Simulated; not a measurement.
Start of a relaxation of (AlN)4/(GaN)4 wurtzite (10-10) superlattice on AlN:

```xyz
32
Lattice="3.1302 0.0000 0.0000 0.0000 5.0182 0.0000 0.0000 0.0000 22.2719" Properties=species:S:1:pos:R:3 pbc="T T T"
Al     0.0000     0.0000     0.0000
N      0.0000     1.8868     0.0000
Al     1.5651     2.5091     0.9036
N      1.5651     4.3959     0.9036
Al     1.5651     0.0000     2.7109
N      1.5651     1.8868     2.7109
Al     0.0000     2.5091     3.6145
N      0.0000     4.3959     3.6145
Al     0.0000     0.0000     5.4218
N      0.0000     1.8868     5.4218
Al     1.5651     2.5091     6.3254
N      1.5651     4.3959     6.3254
Al     1.5651     0.0000     8.1326
N      1.5651     1.8868     8.1326
Al     0.0000     2.5091     9.0363
N      0.0000     4.3959     9.0363
Ga     0.0000     0.0000    10.8923
N      0.0000     1.8868    10.8923
Ga     1.5651     2.5091    11.8446
N      1.5651     4.3959    11.8446
Ga     1.5651     0.0000    13.7493
N      1.5651     1.8868    13.7493
Ga     0.0000     2.5091    14.7017
N      0.0000     4.3959    14.7017
Ga     0.0000     0.0000    16.6064
N      0.0000     1.8868    16.6064
Ga     1.5651     2.5091    17.5588
N      1.5651     4.3959    17.5588
Ga     1.5651     0.0000    19.4635
N      1.5651     1.8868    19.4635
Ga     0.0000     2.5091    20.4159
N      0.0000     4.3959    20.4159
```

Computed with PBE (plane waves to 420 eV, PAW). Scalar-relativistic, without spin–orbit coupling. Its k-point mesh 8×5×1, Fermi–Dirac width 0.01 eV.

Held fixed: cell quantities a, b, angles; free forces relaxed under 0.02 eV/Å.

### Question
What does it relax into, and how much energy is released?

### Answer
The energy falls by 0.270 eV, and the end has space group Pmc2_1, which the start had and the run cannot lower.

```xyz
32
Lattice="3.1302 0.0000 0.0000 0.0000 5.0182 0.0000 0.0000 0.0000 22.2421" Properties=species:S:1:pos:R:3 pbc="T T T"
Al     0.0000    -0.0219    -0.0051
N      0.0000     1.8789     0.0170
Al     1.5651     2.4854     0.9022
N      1.5651     4.3938     0.8934
Al     1.5651    -0.0293     2.7023
N      1.5651     1.8851     2.7076
Al     0.0000     2.4797     3.6106
N      0.0000     4.3943     3.6062
Al     0.0000    -0.0294     5.4136
N      0.0000     1.8852     5.4180
Al     1.5651     2.4797     6.3219
N      1.5651     4.3941     6.3166
Al     1.5651    -0.0237     8.1220
N      1.5651     1.8847     8.1308
Al     0.0000     2.4872     9.0293
N      0.0000     4.3880     9.0072
Ga     0.0000    -0.0106    10.8745
N      0.0000     1.9306    10.8360
Ga     1.5651     2.4974    11.8366
N      1.5651     4.4326    11.8637
Ga     1.5651    -0.0069    13.7266
N      1.5651     1.9236    13.7021
Ga     0.0000     2.5021    14.6891
N      0.0000     4.4326    14.7131
Ga     0.0000    -0.0069    16.5772
N      0.0000     1.9235    16.5532
Ga     1.5651     2.5021    17.5397
N      1.5651     4.4327    17.5642
Ga     1.5651    -0.0116    19.4297
N      1.5651     1.9235    19.4026
Ga     0.0000     2.4985    20.3919
N      0.0000     4.4397    20.4304
```
